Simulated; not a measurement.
Base system: GaP in the zinc blende structure (space group F-43m, No. 216; a = 5.438 Å).

The other end (x = 1) is InP in the zinc blende structure (space group F-43m, No. 216): 25.39 Å³/atom, gap 0.57 eV.

The values are results of PBEsol, no SOC, not measurements.

For the base:

The volume per atom is 20.11 Å³.

Perturbation: a fraction x = 0.75 of the Ga sites is given to In, ordered in a cell of 8 atoms (starting symmetry Pmm2) and fully relaxed.

Starting cell:

```xyz
8
Lattice="0.0000 -2.8872 -2.8872 -5.7744 0.0000 0.0000 0.0000 5.7744 -5.7744" Properties=species:S:1:pos:R:3 pbc="T T T"
P     -1.4436    -1.4436    -1.4436
P     -4.3308     4.3308    -4.3308
P     -1.4436     1.4436    -4.3308
P     -4.3308     1.4436    -1.4436
Ga     0.0000     0.0000     0.0000
In    -2.8872     2.8872    -5.7744
In     0.0000     2.8872    -2.8872
In    -2.8872     0.0000    -2.8872
```

### Question
What does the calculation give for the gap character after the change?

### Answer
The gap character (in this cell's own zone, which can be folded) comes out as direct at Γ.

### Question
What does the calculation give for the mean first-shell distances after the change?

### Answer
The mean first-shell distances amounts to Ga–P 2.388 Å (end compound 2.355 Å), In–P 2.536 Å (end compound 2.545 Å).

### Question
Estimate the effect on the volume per atom.

### Answer
The volume per atom grows by 3.868 Å³ (20.11 Å³ → 23.97 Å³).

### Question
What does the calculation give for the mixing energy after the change?

### Answer
The mixing energy comes out as +14 meV/atom.

These are small ordered cells, not random alloys; other orderings at the same x differ. No phonon test of stability was made. k-point labels follow each cell's own Brillouin zone.
